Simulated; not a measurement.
The reference is TiPt3 in the Cu3Au type structure (space group Pm-3m, No. 221; a = 3.9482 Å; relaxed with 0.1 eV smearing). Axes: x, y, z lie along the cube axes.

The values are results of PBE, without spin-orbit coupling, not measurements.

Strains are applied to the cell and any free atomic positions relax; under biaxial strain the out-of-plane vector relaxes too.

One change was made to it. Results:

```csv
quantity,base,after
energy relative to the base (free energy F),0 meV/atom,+1.1 meV/atom
shortest interatomic distance,2.792 Å,2.778 Å
"pressure (mean of the normal stresses, compression positive)",0.0 GPa,1.6 GPa
```

Problem. What was done to the base?
A) biaxial strain −0.50 %, plane normal [111], relaxed out of plane
B) biaxial strain −2.50 %, plane normal [111], relaxed out of plane
C) biaxial strain −2.00 %, plane normal [111], relaxed out of plane

Solution. A, biaxial strain −0.50 %, plane normal [111], relaxed out of plane. For comparison, the energy relative to the base in the other runs: biaxial strain −2.00 %, plane normal [111], relaxed out of plane gives +19 meV/atom; biaxial strain −2.50 %, plane normal [111], relaxed out of plane gives +31 meV/atom.

Stability against distortions was not tested. All final runs are without spin polarisation.
